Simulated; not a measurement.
Consider LiNbO$_{3}$ in its paraelectric high-temperature phase (space group R-3c, No. 167), not the ferroelectric R3c ground state.

```
CELL_PARAMETERS angstrom
      2.59116     1.49601     4.54918
     -2.59116     1.49601     4.54918
      0.00000    -2.99202     4.54918
ATOMIC_POSITIONS crystal
  Li 0.75000 0.75000 0.75000
  Li 0.25000 0.25000 0.25000
  Nb 0.00000 0.00000 0.00000
  Nb 0.50000 0.50000 0.50000
  O  0.62960 0.87040 0.25000
  O  0.37040 0.12960 0.75000
  O  0.25000 0.62960 0.87040
  O  0.75000 0.37040 0.12960
  O  0.87040 0.25000 0.62960
  O  0.12960 0.75000 0.37040
```

Method: PBEsol, PAW, 420 eV (no spin-orbit coupling).

Before the change:

The band gap is 2.55 eV. The width of the top valence band is 0.37 eV and the lattice parameter a is 5.182 Å.

Perturbation: cell and atoms relaxed at a pressure of 0.7 GPa.

Question: Estimate the effect on the band gap.

Answer: The band gap grows by 0.014 eV to 2.57 eV.

Question: Predict the new width of the top valence band.

Answer: The width of the top valence band remains 0.37 eV.

Question: How does this affect the lattice parameter a?

Answer: The lattice parameter a shrinks by 0.008 Å (5.182 Å → 5.174 Å).

Load acts through the strain it causes; cell and atoms are relaxed under it. Stability against distortions was not tested.
